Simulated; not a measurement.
**A computed series for AlSb: response to strain**

The reference is AlSb in the zinc blende structure (space group F-43m, No. 216; a = 6.177 Å). Axes: x, y, z lie along the cube axes.

Strains are applied to the cell and any free atomic positions relax; under biaxial strain the out-of-plane vector relaxes too.

All numbers come from r2SCAN, scalar-relativistic without spin-orbit coupling.

Candidates:
(a) biaxial strain +1.14 %, plane normal [001], relaxed out of plane
(b) isotropic strain −1.67 %
(c) uniaxial strain ε_xx = −2.93 %

Before the change:

```
Quantity   Result
--------  -------
Band gap  1.51 eV
```

Question: Order them by band gap, highest first.

Answer: (b) isotropic strain −1.67 % (1.43 eV), (a) biaxial strain +1.14 %, plane normal [001], relaxed out of plane (1.34 eV), (c) uniaxial strain ε_xx = −2.93 % (1.23 eV)

With Sb present, leaving out spin-orbit coupling can change the band edges. Whether these cells are dynamically stable was not tested.
